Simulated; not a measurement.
Consider a (11-20) superlattice of 1 layers of GaN and 7 of ZnO (both in the wurtzite type), in-plane lattice that of ZnO; the cell holds Ga2N2Zn14O14.

All values below come from PBE (plane waves to 420 eV, PAW). No spin–orbit coupling; PBE gaps are too small against experiment. Its k-point mesh 4×5×2, Fermi–Dirac width 0.01 eV.

Task: Predict its period and gap.

Result: 
- period: 13.07 Å
- in-plane lattice vector: 5.680 Å
- strain of bulk GaN held on this lattice, in plane and along the normal: +1.91 and +0.96 %, then -0.83 %
- PBE gap of the superlattice over the mesh and listed points off it: 0.82 eV
